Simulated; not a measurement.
The reference is PbTiO3 (space group P4mm, No. 99; a = 3.8604 Å, c = 4.2601 Å).

Perturbation: a negative pressure, −1 GPa.

Levels (PAW): PBEsol (420 eV, spin-orbit coupling left out); r2SCAN (500 eV, scalar-relativistic without spin-orbit coupling); HSE06 (420 eV, scalar-relativistic without spin-orbit coupling).

One geometry, relaxed with PBEsol, under each level:

```tsv
level	band gap	lowest conduction level above the VBM at special points	pressure
PBEsol	1.77 eV	Z 1.77 eV; Γ 1.77 eV; M 2.82 eV; X 2.86 eV	-1.00 GPa
r2SCAN	2.13 eV	Z 2.13 eV; Γ 2.13 eV; M 3.22 eV; X 3.40 eV	0.67 GPa
HSE06	3.04 eV	Z 3.04 eV; Γ 3.04 eV; M 4.11 eV	–
```

Single points use the geometry relaxed with PBEsol. Their cutoffs differ, which shifts pressures a little. HSE06 gaps are upper bounds (no full band path). With Pb present, leaving out spin-orbit coupling can change the band edges. Load acts through the strain it causes; cell and atoms are relaxed under it. Whether these cells are dynamically stable was not tested. The final runs are not spin-polarised.
